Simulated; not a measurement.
## TlBiS2 under a change: uniaxial strain ε_xx = +1.80 %

Start from TlBiS2 (space group R-3m, No. 166; a = 4.157 Å, c = 22.334 Å (hexagonal axes)). Axes: x lies along a and z along c of the hexagonal cell.

Modification: the cell is stretched by 1.80 % along x with no lateral relaxation; the atoms relax in the strained cell.

Method: PBE (plane waves to 420 eV, PAW, without spin-orbit coupling). k-mesh 9×9×9 (Γ-centred); smearing 0.05 eV (Fermi–Dirac).

| quantity | base | changed | shift |
|---|---|---|---|
| volume per atom | 27.86 Å³ | 28.36 Å³ | +0.50 Å³ |
| space group | R-3m (No. 166) | C2/m (No. 12) | – |
| shortest interatomic distance | 2.866 Å | 2.868 Å | +0.002 Å |
| energy relative to the base (free energy F) | 0 meV/atom | +2.1 meV/atom | +2.1 meV/atom |
| band gap | 0.50 eV | 0.51 eV | +0.01 eV |
| gap character | direct at Γ | direct at Γ | – |
| electron mass | 0.21 mₑ along c, 0.15 mₑ across (at Γ) | 0.15 mₑ along x, 0.16 mₑ along y, 0.24 mₑ along z (at Γ) | – |
| hole mass | 0.25 mₑ along c, 0.23 mₑ across (at Γ) | 0.25 mₑ along x, 0.22 mₑ along y, 0.30 mₑ along z (at Γ) | – |
| valence-band top at Γ (three highest levels, from the VBM) | 0.00, -1.44, -1.44 eV | 0.00, -1.34, -1.39 eV | – |
| largest internal atomic displacement | – | 0.015 Å | – |
| stress (xx, yy, zz, yz, xz, xy; compression positive) | – | (-1.32, -0.39, -0.45, -0.17, 0.00, 0.00) GPa | – |

Final structure:

```yaml
crystal:
  lattice:
    - [2.11601, 1.20008, 7.44473]
    - [-2.11601, 1.20008, 7.44473]
    - [0.00000, -2.40015, 7.44473]
  atoms:
    - { symbol: Tl, position: [0.50000, 0.50000, 0.50000] }
    - { symbol: Bi, position: [0.00000, 0.00000, 0.00000] }
    - { symbol: S, position: [0.26499, 0.26499, 0.26100] }
    - { symbol: S, position: [0.73501, 0.73501, 0.73900] }
```

Spin-orbit coupling, missing from the scalar runs, can matter with Bi and Tl. Masses are band curvatures over ±0.01 Å⁻¹ around the edge. Whether these cells are dynamically stable was not tested. k-point labels follow each cell's own Brillouin zone.

The program is an electronic-structure code.
